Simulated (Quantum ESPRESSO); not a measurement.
# Relaxation of cell and atoms of MnO2 (P4_2/mnm, 6 atoms in the cell) at several settings

```xyz
6
Lattice="4.4638 0.0000 0.0000 0.0000 4.4638 0.0000 0.0000 0.0000 2.9084" Properties=species:S:1:pos:R:3 pbc="T T T"
Mn     0.0000     0.0000     0.0000
Mn     2.2319     2.2319     1.4542
O      1.3611     1.3611     0.0000
O      3.1027     3.1027     0.0000
O      0.8708     3.5930     1.4542
O      3.5930     0.8708     1.4542
```
Moments meant for the start (each program seeds them in its own way; μB, in the order of the atoms Mn Mn O O O O): 4.0 4.0 0.0 0.0 0.0 0.0.

Base: PBEsol+U, GBRV 1.5 ultrasoft (PBESOL) pseudopotentials run with Quantum ESPRESSO 7.5. Its settings: ecutwfc = 50 Ry; ecutrho = 400 Ry; occupations = smearing; smearing = mp; degauss = 0.019992 Ry; nspin = 2; potentials = {Mn: mn_pbesol_v1.5.uspp.F.UPF, O: o_pbesol_v1.2.uspp.F.UPF}; K_POINTS = automatic 4 4 6 1 1 1; HUBBARD = ortho-atomic; U Mn-3d 3.9 eV; conv_thr = 1e-11 Ry; mixing_beta = 0.3. Starting volume 9.66 Å³ per atom.

Each line gives the change from the base single point and the result:

- calculation: scf → vc-relax; tprnfor: true → default; tstress: true → default; press: default → -20 kbar: pressure -1.98 GPa; largest force (vector length) 0.009 eV/Å; final cell a = 4.415 Å, b = 4.415 Å, c = 2.922 Å, α = 90.00°, β = 90.00°, γ = 90.00°; final volume per atom 9.49 Å³; relaxation steps 4; free energy against the base single point -4.1 meV/atom.
- calculation: scf → vc-relax; tprnfor: true → default; tstress: true → default: pressure 0.02 GPa; largest force (vector length) 0.014 eV/Å; final cell a = b = 4.3988 Å, c = 2.9116 Å, α = β = γ = 90.00°; final volume per atom 9.39 Å³; relaxation steps 4; free energy against the base single point -4.5 meV/atom.

The starting cell comes from a database of computed structures (which also holds hypothetical and non-ambient phases and stackings), without a prior relaxation at this level. Its lattice was rescaled by a random factor within 2.5 % of one. All runs ended ferromagnetic (about 6 μB per cell), whereas real rutile MnO2 orders as a helical antiferromagnet; other orders were not searched systematically. With U or open f shells several self-consistent states can exist. Without a gap this mesh is coarse (it stands for a supercell whose shortest vector is 17 Å).
